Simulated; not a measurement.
Seebeck coefficient (μV/K, mean over directions) of p-type B6P (R-3m) against carrier density, PBEsol, rigid bands. Computed gap 2.39 eV; densities at which minority carriers matter at this gap, or further valleys turn the trend, are left out. Conductivity mass 0.83 mₑ (harmonic mean over directions), N_v = 2.5e20 cm⁻³ at 300 K.

```tsv
hole density	300 K	500 K
1e16 cm⁻³	1063	1113
1e17 cm⁻³	[?]	915
1e18 cm⁻³	667	716
3e18 cm⁻³	[?]	622
1e19 cm⁻³	468	518
3e19 cm⁻³	374	[?]
1e20 cm⁻³	271	320
3e20 cm⁻³	180	227
1e21 cm⁻³	88	130
```

### Question
What belongs in the gaps?

### Answer

- 1e17 cm⁻³, 300 K: 865
- 3e18 cm⁻³, 300 K: 572
- 3e19 cm⁻³, 500 K: 423

Rigid bands with a gap fixed in temperature, one relaxation time for all states, no polarons or phonon drag, and whether or not such doping can be reached. Spin-orbit coupling is left out; where it splits the top of the valence band, N_v and the p-type Seebeck coefficient come out somewhat high without it.

Computed structure with no diffraction record at hand here (it may be known, metastable or hypothetical): B6P (R-3m).
